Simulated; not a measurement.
# By hand: energy of one form of SnS over another

Subject: the energy of one form of SnS over another. The value is E(A) − E(B), in meV per atom.

A: SnS (Cmcm), 4 atoms in the cell; this is the high-temperature form, held in its symmetry here. At 0 K it is a saddle point that can distort towards the Pnma form, not a minimum.
```
SnS
1.0
    4.05477     0.00000     0.00000
    0.00000     0.00000    -4.06089
   -2.02739     5.67324     0.00000
Sn S
2 2
Cartesian
  0.00000   1.39739  -1.01522
  2.02739   4.27584  -3.04567
  0.00000   3.99562  -1.01522
  2.02739   1.67762  -3.04567
```

B: SnS (Pnma), 8 atoms in the cell.
```
CELL_PARAMETERS angstrom
      0.00000     3.99891     0.00000
      0.00000     0.00000     4.26490
     11.14578     0.00000     0.00000
ATOMIC_POSITIONS crystal
  S  0.25000 0.47492 0.85298
  S  0.75000 0.52508 0.14702
  S  0.75000 0.97492 0.64702
  S  0.25000 0.02508 0.35298
  Sn 0.25000 0.11278 0.11825
  Sn 0.75000 0.88722 0.88175
  Sn 0.75000 0.61278 0.38175
  Sn 0.25000 0.38722 0.61825
```

Method: PAW, neutral cells at 0 K with nuclei at rest, on structures from PBE+D3(BJ). The program runs with its default PAW set. Other levels take these structures. The lattices are those relaxed with PBE+D3(BJ), so at other levels the solids can be strained. A dispersion term (D3(BJ), or D4 for r2SCAN) was computed beside these levels and is taken off wherever the name lacks it. Spin-orbit coupling is left out.

Total energies of the cells in eV, at zero smearing width. They compare only within one column; the weights balance every element.

| cell | atoms | weight | PBE |
|---|---|---|---|
| A: SnS (Cmcm) | 4 | +2 | -13854.25997 |
| B: SnS (Pnma) | 8 | −1 | -27708.64891 |

PBE: 2 × (-13854.25997) − (-27708.64891) = 0.129 eV; dividing by 8 atoms gives 16 meV/atom.

What follows from the PBE value: Against the thermal energy at 300 K, k_BT = 25.9 meV, the difference of 16.1 meV per atom is 0.62 k_BT. To turn the order at 1000 K, where k_BT = 86.2 meV, the higher one would need 0.19 k_B per atom more entropy.
